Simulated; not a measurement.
Consider Hf in the hcp (Mg type) structure (space group P6_3/mmc, No. 194; a = 3.204 Å, c = 5.073 Å; relaxed with 0.1 eV smearing). Axes: x lies along a and z along c of the hexagonal cell.

Level of theory: PBE, PAW, cutoff 420 eV, no SOC.

Base values:

```
Property    Value
--------  -------
Pressure  0.0 GPa
```

Now apply this change: uniaxial strain ε_xx = +0.50 %, all other strain components held at zero, atoms relaxed at fixed cell.

Question: Estimate the effect on the pressure.

Answer: The pressure (mean of the normal stresses, compression positive) goes from zero to -0.5 GPa.

Question: How does this affect the energy relative to the base?

Answer: The energy grows by 0.3 meV/atom.

No phonon test of stability was made. The final runs are not spin-polarised.
